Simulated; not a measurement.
Adsorption energy and surface dipole of Cl on the (100) surface of germanium (p(2x2) alternately buckled dimers; a constructed slab, bottom: dihydride, held), one in a cell of 66 Å², started at the site 'bridge Ge-Ge (span 4.1 Å)', worked from the runs' numbers; total energies count from the potentials' own zero.

All values below come from PBE (plane waves to 420 eV, PAW).

Set-up: 41 atoms, 11.3 Å thick at the start with caps and adatoms under the adsorbate (thin: gaps and levels are the slab's own); mesh 3x3x1; 0.01 eV smearing; dipole correction on; 24 atoms held, the rest relaxed; no symmetry held; spin-polarised, no spin-orbit, no U, no dispersion correction. The slab shows no gap over 0.04 eV on its mesh. The starting moment vanished. The Cl left the bridge, moving 2.3 Å sideways, and at the end it is bonded to a single Ge atom (2.23 Å). In PBE it is, or lies within 0.03 eV of, the lowest of the starts that converged.

```tsv
quantity	value
slab with the adsorbate	-138641.586 eV
clean slab, same cell and mesh	-137560.350 eV
reference, ½ Cl2(g)	-1079.444 eV
area of the cell	66.36 Å²
change of the step from the bottom to the top vacuum level	0.881 eV
```

Problem. What is the adsorption energy against this reference?

Solution. E(slab + adsorbate) − E(slab) − E(reference) = -1.79 eV, so in this state the adsorbate is more stable than in the reference, at a coverage of 1.51 a nm².

Problem. What dipole does adsorption add to the slab along the outward normal (Helmholtz relation, ε₀ = 0.005526 e/(V·Å))?

Solution. p = −ε₀·A·ΔV = -0.323 e·Å = -1.55 D; its negative end points to the vacuum, which raises the vacuum level.
